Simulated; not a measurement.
Consider K₂Te in the anti-fluorite structure (space group Fm-3m, No. 225; a = 8.091 Å). Axes: x, y, z lie along the cube axes.

The values are results of PBEsol/PAW, no SOC, not measurements.

Modification: every lattice vector is stretched by 2.00 %; the atoms relax in the strained cell.

Q: Predict the stress tensor and what it implies for the stiffness.

A: Stress of the strained cell less that of the base (GPa, compression positive):
```
  -0.74    0.00    0.00
   0.00   -0.74    0.00
   0.00    0.00   -0.74
```

Then B = −ΔP/(ΔV/V₀) with ΔV/V₀ = 0.0612 gives secant stiffness values (nonlinear terms included at this strain): B ≈ 12 GPa.

As a check, the harmonic strain energy −½ V₀ Δσ:ε is 6.1 meV/atom; the computed energy rise is 6.5 meV/atom.

Stability against distortions was not tested.
